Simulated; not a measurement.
The parent structure is Cu$_{3}$N (space group Pm-3m, No. 221).

```yaml
crystal:
  lattice:
    - [3.82686, 0.00000, 0.00000]
    - [0.00000, 3.82686, 0.00000]
    - [0.00000, 0.00000, 3.82686]
  atoms:
    - { symbol: Cu, position: [0.50000, 0.00000, 0.00000] }
    - { symbol: Cu, position: [0.00000, 0.50000, 0.00000] }
    - { symbol: Cu, position: [0.00000, 0.00000, 0.50000] }
    - { symbol: N, position: [0.00000, 0.00000, 0.00000] }
```

Cartesian axes are those of the cell as printed.

All numbers come from PBE/PAW, no spin-orbit coupling.

Base values:

| Quantity | Result |
|---|---|
| Valley order | M along ⟨110⟩ 0.22 eV; Γ 0.97 eV; X along ⟨100⟩ 1.52 eV |
| Pressure | 0.00 GPa |

The change: tensile biaxial strain of 2.50 % in the plane normal to [111], as in epitaxy on a mismatched substrate; the out-of-plane cell vector and the atoms relax.

Estimate the effect on the valley order, energy relative to the base, hole mass and pressure.

The valley order (the lowest conduction-band minima on the path, energy above the VBM, named in the base's zone) changes from M along ⟨110⟩ 0.22 eV; Γ 0.97 eV; X along ⟨100⟩ 1.52 eV to M along [110] 0.09 eV; R along [111] 0.49 eV; Γ 0.74 eV; X along [100] 1.29 eV; the energy rises by 4.8 meV/atom; the hole mass amounts to 0.15 mₑ out of plane, 0.20 mₑ in plane (at R); the pressure (mean of the normal stresses, compression positive) goes from zero to -1.45 GPa.

The levels and masses belong to the bands next to the band gap. Masses are band curvatures over ±0.01 Å⁻¹ around the edge. Stability against distortions was not tested. The final runs are not spin-polarised.
